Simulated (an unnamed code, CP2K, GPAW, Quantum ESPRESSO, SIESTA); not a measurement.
WSi2 (P1, 3 atoms in the cell) computed with different codes at matched settings

Self-consistent single point.

```xyz
3
Lattice="-1.6050 1.6050 3.9150 1.6050 -1.6050 3.9150 1.6050 1.6050 -3.9150" Properties=species:S:1:pos:R:3 pbc="T T T"
Si    -0.0071     0.0057     5.1910
Si    -0.0267    -0.0617     2.6902
W      0.0338     0.0560    -0.0512
```

Shared settings, as the unnamed code writes them: kpoints.mp_grid.grid = 7 7 9; scf.occupations.method = gaussian; scf.occupations.width = 0.136 eV. Potentials and cutoffs stand in the table.

| code | model | pressure (GPa) | largest force (eV/Å) | cutoff |
|---|---|---|---|---|
| CP2K | LDA (Pade form), GPW, DZVP-MOLOPT-SR-GTH basis, GTH-PADE potentials (GTH_POTENTIALS) | -16.61 | 1.409 | grid 500 Ry |
| Quantum ESPRESSO | LDA (PZ), GBRV 1.5 ultrasoft (LDA) pseudopotentials | -3.57 | 1.826 | 40 Ry |
| unnamed code | LDA (PW92), PAW files made with PBE | -2.28 | 1.814 | default |
| GPAW | LDA (Perdew-Wang 92), GPAW PAW datasets LDA (gpaw-data 1.0.1) | -1.80 | 1.825 | 600 eV |
| SIESTA | LDA PW92, numerical atomic orbitals TZP, PseudoDojo LDA standard norm-conserving potentials (rewritten from UPF to PSML) | -2.24 | 1.789 | grid 350 Ry |

Size of the force on each atom (eV/Å): Sizes of forces hide their directions.

```
code                Si1    Si2     W3
----------------  -----  -----  -----
CP2K              0.203  1.409  1.312
Quantum ESPRESSO  0.342  1.826  1.665
unnamed           0.335  1.814  1.659
GPAW              0.346  1.825  1.658
SIESTA            0.334  1.789  1.614
```

On the unnamed code's run: spin-orbit coupling is off. Spin polarisation is off.

The spread over the programs that give each value: pressure within 14.81 GPa; largest force within 0.417 eV/Å.

CP2K and SIESTA use small atom-centred bases, whose incompleteness enters pressures, forces and empty levels differently from a plane-wave cutoff. The unnamed code's pressure is given at a fixed set of plane waves, as the other plane-wave codes print theirs. The same LDA comes in different parametrisations, which differ slightly. In the pressure, CP2K (by 14.33) and Quantum ESPRESSO (by 1.30) lie more than 1 GPa from the median of the plane-wave programs. In the force vectors, CP2K (by 0.447) lies more than 0.08 eV/Å from the median of the plane-wave programs.

The starting cell has typed, rounded lattice constants, without a prior relaxation at this level. Its atoms were displaced at random from the sites of space group no. 139.

Left out of this page: Elk (not drawn, or without a comparable value).

Keys are those of the unnamed code.
